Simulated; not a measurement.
Defect migration in Nb2O5 (C2/c): interstitial Li, charge state +1. These are PBE, PAW (plane waves to 420 eV) values and carry that method's errors.

Settings: 112 host sites, the relaxed PBE lattice, the Γ point alone, smearing 0.01 eV, spin-restricted, no image-charge correction. Energies are static. The charge state is imposed; whether it is stable for some Fermi level was not computed. Sites that were not tried may lie lower.

The step: a direct jump of one Li atom; the atom moves 1.29 Å along (0.06, 0.00, -0.16) of the unit cell; the moving atom starts with neighbours O at 1.96, 2 O at 1.97, O at 2.08, O at 2.35, O at 2.50 Å and ends with O at 1.96, 2 O at 1.97, O at 2.08, O at 2.35, O at 2.50 Å. On the band's own sampling the forward barrier is 0.079 eV. Harmonic modes of the moving Li atom alone, all others held, come from finite differences of 0.015 Å. The saddle point's order was not checked, and it lies on a symmetry element of the cell, where a band can be held.

### Question
Give the atom's modes at both geometries.

### Answer
start 8.1, 12.6, 13.6 THz; saddle point 3.3i, 14.7 and 15.9 THz.

### Question
What attempt frequency and zero-point change of the barrier follow from these modes alone, and what classical rate at 1000 K?

### Answer
ν = (8.1 × 12.6 × 13.6) / (14.7 × 15.9) ≈ 5.9 THz. The zero-point energy changes the barrier by h/2 × (30.6 − 34.2) THz = -0.007 eV. The classical rate is ν exp(−0.08/0.0862) ≈ 2e12 s⁻¹. This rate is only formal: at 1000 K the barrier lies below kT (0.0862 eV), so hops are not rare events, as the rate formula assumes. One atom's modes also give a rough prefactor, not that of the whole cell.
